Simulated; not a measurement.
System: interstitial H in ZrC (Fm-3m) (neutral cell). The step: a direct jump of one H atom between two equivalent sites about the same C atom, which alone doesn't carry H through the crystal; the atom moves 1.28 Å along (-0.27, 0.00, 0.00) of the unit cell; the moving atom starts with neighbours C at 1.15; 3 Zr at 2.02 Å and ends with C at 1.15; 3 Zr at 2.02 Å. DFT values are from the program (plane-wave PAW, 420 eV unless said) in a cell of 64 host sites, spin-restricted, static, with no finite-size correction. Sites that were not tried may lie lower. For the PBE band: the saddle point's order was not checked, and it lies on a symmetry element of the cell, where a band can be held.

```csv
Level,Forward barrier (eV),Cost of the band or of the saddle's single point
"PBE, a 2×2×2 k-point mesh shifted by half a step, band relaxed",0.26,very roughly 60 core-minutes
"PBE, a 3×3×3 k-point mesh shifted by half a step, same geometries",0.26,very roughly 5 core-minutes
"r2SCAN at 500 eV, a 2×2×2 k-point mesh shifted by half a step, same geometries",0.25,very roughly 4 core-minutes
```

The program is a quantum-chemistry and plane-wave code.
